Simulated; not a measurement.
**Response to strain in ZnS**

The parent structure is ZnS in the wurtzite structure (space group P6_3mc, No. 186; a = 3.845 Å, c = 6.306 Å). Axes: x lies along a and z along c of the hexagonal cell.

Strains are applied to the cell and any free atomic positions relax; under biaxial strain the out-of-plane vector relaxes too.

Computed with PBE, PAW, 420 eV (no spin-orbit coupling).

Notes on the quantities. pressure: mean of the normal stresses, compression positive; energy relative to the base: free energy F.

```json
[
 {"change": "base", "pressure": "0.00 GPa", "largest internal atomic displacement": "–", "shortest interatomic distance": "2.357 Å", "space group": "P6_3mc (No. 186)", "energy relative to the base": "0 meV/atom"},
 {"change": "biaxial strain +2.28 %, plane normal [001]", "pressure": "-2.03 GPa", "largest internal atomic displacement": "–", "shortest interatomic distance": "2.368 Å", "space group": "P6_3mc (No. 186)", "energy relative to the base": "–"},
 {"change": "isotropic strain −2.71 %", "pressure": "6.84 GPa", "largest internal atomic displacement": "0.001 Å", "shortest interatomic distance": "2.294 Å", "space group": "P6_3mc (No. 186)", "energy relative to the base": "+32 meV/atom"},
 {"change": "isotropic strain −2.62 %", "pressure": "6.57 GPa", "largest internal atomic displacement": "0.001 Å", "shortest interatomic distance": "2.296 Å", "space group": "P6_3mc (No. 186)", "energy relative to the base": "+29 meV/atom"},
 {"change": "isotropic strain −1.24 %", "pressure": "…", "largest internal atomic displacement": "…", "shortest interatomic distance": "2.328 Å", "space group": "P6_3mc (No. 186)", "energy relative to the base": "…"},
 {"change": "tensor shear ε_yz = −0.98 %", "pressure": "0.00 GPa", "largest internal atomic displacement": "0.006 Å", "shortest interatomic distance": "2.353 Å", "space group": "Cm (No. 8)", "energy relative to the base": "+0.7 meV/atom"}
]
```

Problem. Some entries are withheld; estimate them.

Solution. 
- isotropic strain −1.24 %, pressure: 2.81 GPa
- isotropic strain −1.24 %, largest internal atomic displacement: 0.001 Å
- isotropic strain −1.24 %, energy relative to the base: +6.3 meV/atom

Stability against distortions was not tested.
